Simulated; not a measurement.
# Hypothetical R-3m CrCl2 under a change: two layers a cell, second turned by 180° and shifted by a/√3 one way, start P6_3mc

Start from CrCl2 in the CdCl2 type structure (space group R-3m, No. 166; a = 3.585 Å, c = 17.164 Å (hexagonal axes); ferromagnetic; a hypothetical phase, not in the database extracts checked; layered, stacked along the Cartesian z axis).

The change: the layers are restacked (two layers a cell, second turned by 180° and shifted by a/√3 one way, start P6_3mc; a/√3 is a third of the long diagonal of a hexagonal layer's cell, and shifts in brackets are in units of the in-plane vectors) and relaxed.

Method: DFT with PBE-D3(BJ), PAW potentials and a 420 eV plane-wave cutoff, spin-orbit coupling left out. k-mesh 15×15×4 (Γ-centred); smearing 0.05 eV (Fermi–Dirac), for the changed cell.

The density stays 3.21 g/cm³ and the shortest interatomic distance is nearly the same (4.703 bohr before, 4.701 bohr after). The energy is nearly the same (to 0.01 eV only: unlike meshes or grids) and the band gap remains zero. The magnetic state stays ferromagnetic.

Whether these cells are dynamically stable was not tested. No Hubbard U is applied and the magnetic state is the run's own (CrCl2 ferromagnetic); other magnetic orders, such as antiparallel layers, were not tried and can change the gap. Both cells keep the threefold symmetry of the layers, which rules out the Jahn-Teller distortion expected of high-spin Cr²⁺ (d⁴); that distortion can open a gap, so the zero gap says nothing about real CrCl2.
